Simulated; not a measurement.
Consider BP in the zinc blende structure (space group F-43m, No. 216; a = 4.548 Å). Axes: x, y, z lie along the cube axes.

The values are results of PBE (PAW, no SOC), not measurements.

Strains are applied to the cell and any free atomic positions relax; under stress the whole cell relaxes.

One change was made to it. Results:

| quantity | base | after |
|---|---|---|
| band gap | 1.25 eV | 1.17 eV |
| energy relative to the base (free energy F) | 0 meV/atom | +20 meV/atom |
| smallest direct gap | 3.39 eV | 3.48 eV |

Question: Which change produced these results?
A) isotropic strain −2.49 %
B) uniaxial stress, 5 GPa compression along z
C) isotropic strain −1.87 %
D) uniaxial strain ε_yy = −0.20 %
E) isotropic strain +2.15 %

Answer: C, isotropic strain −1.87 %. For comparison, the energy relative to the base in the other runs: uniaxial strain ε_yy = −0.20 % gives 0.0 meV/atom; uniaxial stress, 5 GPa compression along z gives +3.0 meV/atom; isotropic strain −2.49 % gives +36 meV/atom; isotropic strain +2.15 % gives +23 meV/atom.

Stability under load was not tested beyond the relaxation.
